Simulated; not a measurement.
Sr: biaxial strain +2.50 %, plane normal [001], relaxed out of plane

Start from Sr in the fcc (Cu type) structure (space group Fm-3m, No. 225; a = 6.0289 Å). Axes: x, y, z lie along the cube axes.

Now apply this change: biaxial strain +2.50 %, plane normal [001], relaxed out of plane (Cartesian); in-plane vectors clamped, the third vector and the atoms free.

All numbers come from plane-wave PAW DFT at the PBE level (unnamed code 420 eV), no spin-orbit coupling. Γ-centred 13×13×13 mesh, Fermi–Dirac width 0.05 eV.

The volume per atom grows by 0.58 Å³ to 55.36 Å³ and the shortest interatomic distance shrinks by 0.026 Å, from 4.263 Å to 4.237 Å. The energy goes up by 1.8 meV/atom and the pressure (mean of the normal stresses, compression positive) is nearly the same (0.0 GPa against -0.1 GPa). The band gap stays zero and the out-of-plane strain comes out as -3.81 % (rough). The mean in-plane stress (compression positive) is -0.2 GPa (rough).

Final structure (turned so that z lies along the plane normal):

```
Sr
1.0
    4.36967     0.00000     0.00000
    0.00000     4.36967     0.00000
    2.18483    -2.18483     2.89952
Sr
1
Direct
  0.00000   0.00000   0.00000
```

Cost of the whole job for the changed cell (relaxation, final SCF and bands): very roughly 22 core-seconds.

Without a gap, meshes like the base's 13×13×13 leave anisotropic stresses uncertain by several tenths of a GPa, and small strain energies with them. Whether these cells are dynamically stable was not tested.
